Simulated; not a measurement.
Here is the system:

```
SiC
1.0
    3.05050     0.00000     0.00000
    0.00000     3.05050     0.00000
    1.52525    -1.52525     2.21133
Si C
1 1
Cartesian
  0.00000   0.00000   0.00000
  3.05050   1.52525   1.10566
```

No spin polarisation.

Level of theory: PBE/PAW, spin-orbit coupling left out. Settings: 13×13×13 k-points, 0.05 eV Fermi–Dirac smearing.

Q: What gap character does the calculation give?

A: Indirect, Γ → X.

Q: Predict the valence-band top at Γ (three highest levels, from the VBM).

A: 0.00, 0.00, -0.18 eV.

The cells carry an imposed strain or load. Whether these cells are dynamically stable was not tested. The cell was made from SiC in the zinc blende structure (space group F-43m, No. 216) by this change: biaxial strain −1.50 %, plane normal [001], relaxed out of plane.
